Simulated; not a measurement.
A stack in vacuum: MoSe2 (1×1) on TaS2 (1×1), started at parallel, shifted by (2/3,1/3) (TaS2 trigonal-prismatic (1H); MoSe2 trigonal-prismatic (1H); facing atoms over hollows or bridges; layers strained to one cell).

Methods: PBE+D3(BJ) (plane waves to 420 eV, PAW); PBE (plane waves to 420 eV, PAW); r2SCAN (plane waves to 500 eV, PAW). Geometries and values that name no level are of the first. Scalar-relativistic, without spin–orbit coupling; the runs are not spin-polarised. Its k-point mesh 15×15×1, Fermi–Dirac width 0.05 eV. A dipole correction is on.

### Question
Predict its spacing, binding and band alignment.

### Answer
| Property | Value |
|---|---|
| gap between facing atomic planes | 2.91 Å |
| step of the vacuum level across the stack (top less bottom) | -0.63 eV |
| in-plane strain of MoSe2 against the same sheet relaxed alone | +0.9 % |
| interaction energy of the frozen layers | -34.1 meV/Å² |
| interaction energy without the D3 term at this geometry | +5.0 meV/Å² |
| interaction energy at r2SCAN, without a dispersion term, at this geometry | -1.8 meV/Å² |
| spacing and interaction energy when relaxed at plain PBE (a flat surface, so the spacing is loose) | 3.8 Å and -1.5 meV/Å² |
| work functions of the lower and upper faces | 5.95 and 5.32 eV |
| electron and hole barriers of MoSe2, by shifting the isolated sheet's edges rigidly with the potential inside it | 1.44 and 0.02 eV |
| work function of the TaS2 sheet alone, without MoSe2 | 5.90 eV |
| electron barrier by the Schottky–Mott rule, from the layers frozen as in the stack | 2.03 eV |
